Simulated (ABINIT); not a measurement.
## Worked example: self-consistent single point of SiC (P6_3mc, 8 atoms in the cell) in ABINIT

Method: PBE, norm-conserving pseudopotentials (PseudoDojo nc-sr-05 PBE standard) (plane waves; ABINIT).

The input file:

```
# SiC, PseudoDojo nc-sr-05 PBE standard
pp_dirpath "./"
pseudos "Si.upf, C.upf"
acell 5.7223571216 5.7223571216 18.7335315954
rprim
         1.0000000000    0.0000000840    0.0000000000
        -0.5000000727    0.8660253618    0.0000000000
         0.0000000000    0.0000000000    1.0000000000
natom 8
ntypat 2
znucl 14 6
typat 1 1 1 1 2 2 2 2
xred
         0.0000000000    0.0000000000    0.0000000000
         0.0000000000    0.0000000000    0.5000000000
         0.6666666667    0.3333333333    0.7501800000
         0.3333333333    0.6666666667    0.2501800000
         0.0000000000    0.0000000000    0.8121600000
         0.0000000000    0.0000000000    0.3121600000
         0.6666666667    0.3333333333    0.5632900000
         0.3333333333    0.6666666667    0.0632900000
ecut 1116 eV
ixc 11
occopt 7
tsmear 0.00734986
nband 22
kptopt 1
ngkpt 12 12 4
nshiftk 1
shiftk 0 0 0
nstep 50
tolvrs 1.0e-12
prtwf 0
prtden 0
enunit 1
```

Output, abridged:

```
 Symmetries : space group P6_3 m c (#186); Bravais hP (primitive hexag.)

 -outvars: echo values of preprocessed input variables --------
            acell      5.7223571216E+00  5.7223571216E+00  1.8733531595E+01 Bohr
             ecut      4.10122471E+01 Hartree
           enunit           1
              ixc          11
         kptrlatt       12    0    0      0   12    0      0    0    4
          kptrlen      6.86682855E+01
            natom           8
            nband          22
            ngfft          36      36     120
             nkpt          57
            nstep          50
             nsym          12
           ntypat           2
           occopt           7
            rprim      1.0000000000E+00  8.4000000000E-08  0.0000000000E+00
                      -5.0000007270E-01  8.6602536180E-01  0.0000000000E+00
                       0.0000000000E+00  0.0000000000E+00  1.0000000000E+00
          spgroup         186
           tolvrs      1.00000000E-12
           tsmear      7.34986000E-03 Hartree
            typat      1  1  1  1  2  2  2  2
             xred      0.0000000000E+00  0.0000000000E+00 -2.7755575616E-17
                       0.0000000000E+00  0.0000000000E+00  5.0000000000E-01
                       6.6666666667E-01  3.3333333333E-01  7.5018000000E-01
                       3.3333333333E-01  6.6666666667E-01  2.5018000000E-01
                       0.0000000000E+00  0.0000000000E+00  8.1216000000E-01
                       0.0000000000E+00  0.0000000000E+00  3.1216000000E-01
                       6.6666666667E-01  3.3333333333E-01  5.6329000000E-01
                       3.3333333333E-01  6.6666666667E-01  6.3290000000E-02
            znucl       14.00000    6.00000

== DATASET  1 ==================================================================

 Exchange-correlation functional for the present dataset will be:
  GGA: Perdew-Burke-Ernzerhof functional - ixc=11
 Citation for XC functional:
  J.P.Perdew, K.Burke, M.Ernzerhof, PRL 77, 3865 (1996)

 Real(R)+Recip(G) space primitive vectors, cartesian coordinates (Bohr,Bohr^-1):
 R(1)=  5.7223571  0.0000005  0.0000000  G(1)=  0.1747532  0.1008938  0.0000000
 R(2)= -2.8611790  4.9557064  0.0000000  G(2)= -0.0000000  0.2017876  0.0000000
 R(3)=  0.0000000  0.0000000 18.7335316  G(3)=  0.0000000  0.0000000  0.0533802
 Unit cell volume ucvol=  5.3125154E+02 bohr^3
 Angles (23,13,12)=  9.00000000E+01  9.00000000E+01  1.20000000E+02 degrees

 getcut: wavevector=  0.0000  0.0000  0.0000  ngfft=  36  36 120
         ecut(hartree)=     41.012   => boxcut(ratio)=   2.18226

12 -101130 2 -1 1510                          pspcod,pspxc,lmax,lloc,mmax
     nproj     2     2     2

12 -101130 1 -1 1248                          pspcod,pspxc,lmax,lloc,mmax
     nproj     2     2     0

   1.74805555E+03                                ecore*ucvol(ha*bohr**3)

_setup2: Arith. and geom. avg. npw (full set) are    6665.127    6665.122

--- !BeginCycle
solver: {iscf: 7, nstep: 50, nline: 4, wfoptalg: 0, }
tolerances: {tolvrs: 1.00E-12, }
...

     iter   Etot(hartree)      deltaE(h)  residm     vres2
 ETOT  1  -40.672922617621    -4.067E+01 4.195E-02 1.751E+03
 ETOT  2  -40.932162803036    -2.592E-01 1.635E-02 6.643E+02
 ETOT  3  -41.071133382899    -1.390E-01 7.482E-03 6.609E-01
 ETOT  4  -41.071299810586    -1.664E-04 3.405E-03 4.332E-02
 ETOT  5  -41.071304976359    -5.166E-06 1.903E-03 1.878E-03
 ETOT  6  -41.071305075411    -9.905E-08 8.287E-04 8.062E-04
 ETOT  7  -41.071305153426    -7.801E-08 4.940E-04 6.044E-06
 ETOT  8  -41.071305154034    -6.083E-10 3.927E-04 5.259E-07
 ETOT  9  -41.071305154059    -2.483E-11 2.411E-04 2.556E-08
 ETOT 10  -41.071305154060    -1.457E-12 2.094E-04 5.600E-10
 ETOT 11  -41.071305154059     9.734E-13 1.359E-04 1.997E-11
 ETOT 12  -41.071305154059     4.974E-14 1.447E-04 2.799E-13

 At SCF step   12       vres2   =  2.80E-13 < tolvrs=  1.00E-12 =>converged.

 Cartesian components of stress tensor (hartree/bohr^3)
  sigma(1 1)= -5.23538764E-04  sigma(3 2)=  0.00000000E+00
  sigma(2 2)= -5.23538765E-04  sigma(3 1)=  0.00000000E+00
  sigma(3 3)= -5.39389152E-04  sigma(2 1)= -3.02057743E-13

 ----iterations are completed or convergence reached----

 reduced coordinates (array xred) for    8 atoms
       0.000000000000      0.000000000000     -0.000000000000
       0.000000000000      0.000000000000      0.500000000000
       0.666666666667      0.333333333333      0.750180000000
       0.333333333333      0.666666666667      0.250180000000
       0.000000000000      0.000000000000      0.812160000000
       0.000000000000      0.000000000000      0.312160000000
       0.666666666667      0.333333333333      0.563290000000
       0.333333333333      0.666666666667      0.063290000000
 cartesian forces (eV/Angstrom) at end:
    1      0.00000000000000    -0.00000000000000     0.11908111128794
    2     -0.00000000000000     0.00000000000000     0.11908111128794
    3     -0.00000000000000    -0.00000000000000     0.02715859957273
    4      0.00000000000000     0.00000000000000     0.02715859957273
    5      0.00000000000000     0.00000000000000     0.21985050038212
    6     -0.00000000000000     0.00000000000000     0.21985050038212
    7     -0.00000000000000    -0.00000000000000    -0.36609021124279
    8     -0.00000000000000    -0.00000000000000    -0.36609021124279
 frms,max,avg= 1.2821667E-01 3.6609021E-01   0.000E+00  0.000E+00  1.524E-08 e/A
 length scales=  5.722357121600  5.722357121600 18.733531595400 bohr
              =  3.028140968163  3.028140968163  9.913357956686 angstroms
 Fermi (or HOMO) energy (eV) =   8.40045   Average Vxc (eV)= -11.50482
 Eigenvalues (   eV  ) for nkpt=  57  k points:
 kpt#   1, nband= 22, wtk=  0.00174, kpt=  0.0000  0.0000  0.0000 (reduced coord)
  -8.48090   -7.28080   -7.18999   -4.71884   -1.50828    2.91464    2.96356    6.20586
   6.20586    6.65533    6.65533    6.85094    6.85094    7.33343    7.42320    7.42320
  12.93143   13.50337   14.17654   14.25749   14.67337   14.69816
 prteigrs : prtvol=0 or 1, do not print more k-points.

--- !EnergyTerms
comment             : Components of total free energy in Hartree
kinetic             :  2.40490481963917E+01
hartree             :  4.62682326682595E+00
xc                  : -1.52703867216011E+01
Ewald energy        : -4.25362250105790E+01
psp_core            :  3.29044794874723E+00
local_psp           : -1.62419473115862E+01
non_local_psp       :  1.01093447774233E+00
internal            : -4.10713051540591E+01
'-kT*entropy'       : -8.74990400016071E-16
total_energy        : -4.10713051540591E+01
total_energy_eV     : -1.11760705017830E+03
band_energy         :  1.53830086963514E+00
...

-Cartesian components of stress tensor (GPa)         [Pressure=  1.5558E+01 GPa]
- sigma(1 1)= -1.54030396E+01  sigma(3 2)=  0.00000000E+00
- sigma(2 2)= -1.54030397E+01  sigma(3 1)=  0.00000000E+00
- sigma(3 3)= -1.58693741E+01  sigma(2 1)= -8.88684413E-09

 Calculation completed.
```

The run converged in 12 iterations.

The starting cell was generated: these elements placed on a structure prototype, without a prior relaxation; it need not be a known phase or ordering of this composition. Its lattice was rescaled by a random factor within 2.5 % of one. With a pressure of about 16 GPa the cell is away from its equilibrium volume at this level.

Cost on one core of a shared machine: roughly 5 min.
